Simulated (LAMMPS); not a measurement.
Symmetric tilt boundaries about [1-10] in CdTe (zinc blende) at 0 K, each the lowest of many starting structures.

Model: classical force field (static), pair style sw, file CdTeZnSeHgS0.sw; code LAMMPS.

| rotation (°) | energy | Σ | excess volume | plane |
|---|---|---|---|---|
| 20.1 | 0.593 J/m² | 33 | 0.39 Å | (118) |
| 38.9 | 0.614 J/m² | 9 | 0.32 Å | (114) |
| 55.9 | 0.687 J/m² | 41 | 0.47 Å | (338) |
| 70.5 | 0.691 J/m² | 3 | 0.51 Å | (112) |
| 86.6 | 0.511 J/m² | 17 | 0.40 Å | (223) |
| 93.4 | 0.576 J/m² | 17 | 0.12 Å | (334) |
| 109 | 0.000 J/m² | 3 | 0.00 Å | (111) |
| 130 | 0.443 J/m² | 11 | 0.15 Å | (332) |

Caution (rows 20.1; 38.9; 55.9; 86.6; 93.4; 130): the lowest energy was reached by under three starts, so a lower structure may have been missed.

Caution: in zinc blende a boundary also has a polarity, which the axes of the two grains fix.

Caution (row 109): the zero energy of the coherent (111) twin comes from the short reach of this potential, which can't tell the twin's stacking from the perfect crystal's. In real CdTe the twin has a small but finite energy.
